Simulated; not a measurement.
Structure of amorphous Cu24Hf24 (periodic cell):

```yaml
crystal:
  lattice:
    - [9.43702, -0.13148, -0.05066]
    - [-0.13148, 9.29677, 0.16180]
    - [-0.05066, 0.16180, 9.50818]
  atoms:
    - { symbol: Cu, position: [0.57208, 0.65664, 0.75951] }
    - { symbol: Cu, position: [0.98480, 0.69502, 0.52477] }
    - { symbol: Cu, position: [0.91293, 0.73735, 0.00306] }
    - { symbol: Cu, position: [0.75758, 0.33603, 0.03140] }
    - { symbol: Cu, position: [0.35709, 0.84545, 0.01182] }
    - { symbol: Cu, position: [0.10968, 0.89748, 0.86505] }
    - { symbol: Cu, position: [0.35565, 0.31221, 0.03121] }
    - { symbol: Cu, position: [0.81027, 0.54055, 0.85227] }
    - { symbol: Cu, position: [0.78504, 0.81649, 0.43718] }
    - { symbol: Cu, position: [0.34774, 0.77035, 0.77529] }
    - { symbol: Cu, position: [0.16928, 0.64807, 0.34996] }
    - { symbol: Cu, position: [0.73320, 0.87078, 0.15711] }
    - { symbol: Cu, position: [0.38593, 0.59950, 0.18985] }
    - { symbol: Cu, position: [0.15135, 0.67443, 0.08818] }
    - { symbol: Cu, position: [0.59212, 0.89180, 0.87950] }
    - { symbol: Cu, position: [0.60259, 0.68019, 0.32673] }
    - { symbol: Cu, position: [0.34068, 0.55985, 0.93805] }
    - { symbol: Cu, position: [0.07920, 0.15514, 0.79032] }
    - { symbol: Cu, position: [0.79051, 0.29213, 0.46871] }
    - { symbol: Cu, position: [0.88063, 0.32523, 0.74039] }
    - { symbol: Cu, position: [0.41146, 0.15950, 0.26624] }
    - { symbol: Cu, position: [0.17796, 0.08335, 0.35907] }
    - { symbol: Cu, position: [0.25304, 0.37769, 0.75755] }
    - { symbol: Cu, position: [0.20854, 0.19686, 0.57402] }
    - { symbol: Hf, position: [0.67171, 0.06239, 0.35344] }
    - { symbol: Hf, position: [0.62723, 0.64158, 0.03641] }
    - { symbol: Hf, position: [0.82175, 0.80997, 0.72580] }
    - { symbol: Hf, position: [0.53954, 0.37747, 0.82660] }
    - { symbol: Hf, position: [0.22132, 0.37560, 0.27149] }
    - { symbol: Hf, position: [0.58902, 0.39560, 0.26073] }
    - { symbol: Hf, position: [0.09270, 0.62817, 0.79443] }
    - { symbol: Hf, position: [0.19395, 0.08038, 0.07971] }
    - { symbol: Hf, position: [0.00664, 0.87368, 0.25828] }
    - { symbol: Hf, position: [0.68572, 0.12448, 0.72087] }
    - { symbol: Hf, position: [0.04879, 0.42457, 0.53428] }
    - { symbol: Hf, position: [0.38752, 0.86670, 0.28589] }
    - { symbol: Hf, position: [0.70673, 0.52588, 0.56077] }
    - { symbol: Hf, position: [0.88467, 0.04338, 0.96597] }
    - { symbol: Hf, position: [0.36184, 0.08030, 0.79875] }
    - { symbol: Hf, position: [0.89581, 0.54841, 0.24227] }
    - { symbol: Hf, position: [0.47309, 0.25435, 0.52769] }
    - { symbol: Hf, position: [0.04585, 0.36601, 0.98064] }
    - { symbol: Hf, position: [0.94591, 0.06371, 0.54606] }
    - { symbol: Hf, position: [0.37537, 0.57501, 0.53244] }
    - { symbol: Hf, position: [0.56776, 0.10796, 0.04964] }
    - { symbol: Hf, position: [0.93470, 0.21125, 0.23834] }
    - { symbol: Hf, position: [0.52649, 0.89067, 0.57723] }
    - { symbol: Hf, position: [0.20244, 0.87422, 0.56339] }
```

Computed with PBE, scalar-relativistic without spin-orbit coupling (plane waves to 420 eV, PAW). Neutral PBE cell, which sets pressure and energy: sampling: a 2×2×2 Γ-centred mesh; Fermi-Dirac width 0.1 eV; no spin polarisation.

The cell was made by melting and quenching with the CHGNet potential and then relaxed with DFT. The hot cell started wider than the set density and was brought back towards it in steps. It is the lowest in DFT energy of 3 quenches. It is a model cell: composition and starting density were chosen by hand, and all elements were melted together. No dispersion term was used. Its density started from a set value of 11.58 and ended at 11.57 g/cm³. The quench (nominally 190 K/ps over its main leg) was far faster than any real one, so the model tends to hold more defects than a real film. A cell of this size samples the disorder only roughly. Volume and shape were free in the relaxation.

Task: Give the pressure and the spacing of the highest filled and lowest empty levels.

Result: 
- Pressure on a 2×2×2 Γ-centred mesh = 0.09 GPa
- Largest force and stress component on that mesh (the relaxation ran on one k-point at (1/4, 1/4, 1/4)) = 0.24 eV/Å and 0.2 GPa
- Gap on a 2×2×2 Γ-centred mesh (PBE) = none (metallic: filled and empty levels overlap)

Neighbours within Cu-Cu 3.22 Å, Cu-Hf 3.54 Å, Hf-Hf 4.10 Å count as bonded.
